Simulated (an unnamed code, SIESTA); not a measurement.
## Cu2Te (P6/mmm, 6 atoms in the cell) computed with different codes at matched settings

Self-consistent single point.

```
Cu2Te
1.0
    4.37244     0.00000     0.00000
   -2.18622     3.78665     0.00000
    0.00000     0.00000     8.65900
Cu Te
4 2
Direct
  0.66667   0.33333   0.15195
  0.33333   0.66667   0.84805
  0.33333   0.66667   0.15195
  0.66667   0.33333   0.84805
  0.00000   0.00000   0.26619
  0.00000   0.00000   0.73381
```

Shared settings, as the unnamed code writes them: kpoints.mp_grid.grid = 7 7 3; magnetization.spin_orbit = true; scf.occupations.method = gaussian; scf.occupations.width = 0.136 eV. Potentials and cutoffs stand in the table.

| code | model | pressure (GPa) | largest force (eV/Å) | cutoff |
|---|---|---|---|---|
| SIESTA | GGA PBEsol with spin-orbit coupling, numerical atomic orbitals DZP, PseudoDojo PBEsol fully relativistic norm-conserving potentials (rewritten from UPF to PSML) | – | 0.329 | grid 400 Ry |
| unnamed code | PBEsol with spin-orbit coupling, PAW files made with PBE | -5.52 | 0.530 | default |

Size of the force on each atom (eV/Å): Sizes of forces hide their directions.

```json
[
 {"code": "SIESTA", "Cu1": "0.183", "Cu2": "0.183", "Cu3": "0.183", "Cu4": "0.183", "Te5": "0.329", "Te6": "0.329"},
 {"code": "unnamed code", "Cu1": "0.007", "Cu2": "0.007", "Cu3": "0.007", "Cu4": "0.007", "Te5": "0.530", "Te6": "0.530"}
]
```

A dash marks a value that a program does not give, or that is left out as unsure.

No clean gap comes from SIESTA and the unnamed code: levels at the Fermi energy touch, overlap or are partly filled at this smearing.

The spread over the programs that give each value: largest force within 0.201 eV/Å.

SIESTA uses small atom-centred bases, whose incompleteness enters pressures, forces and empty levels differently from a plane-wave cutoff.

The starting cell comes from a database of computed structures (which also holds hypothetical and non-ambient phases and stackings), without a prior relaxation at this level. Its lattice was rescaled by a random factor within 2.5 % of one.

Keys are those of the unnamed code.
